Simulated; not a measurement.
Reference: C (Fd-3m), PBE, finite-displacement electron-phonon coupling, linearised Boltzmann equation (plane waves, PAW, scalar-relativistic); axes and stresses refer to this cell.

```
C
1.0
    0.00000     1.78578     1.78578
    1.78578     0.00000     1.78578
    1.78578     1.78578     0.00000
C
2
Direct
  0.00000   0.00000   0.00000
  0.25000   0.25000   0.25000
```

The electron mobility at 300 K along x is 1590 cm²/(V·s).

Q: Change: spin-orbit coupling switched on. What happens to electron mobility at 300 K along x?

A: electron mobility at 300 K along x moves little, to 1590 cm²/(V·s).

Dilute carriers scattered by harmonic phonons alone; a coarser fine mesh moves the values by up to 4 %. Spin-orbit coupling is left out unless a row names it.
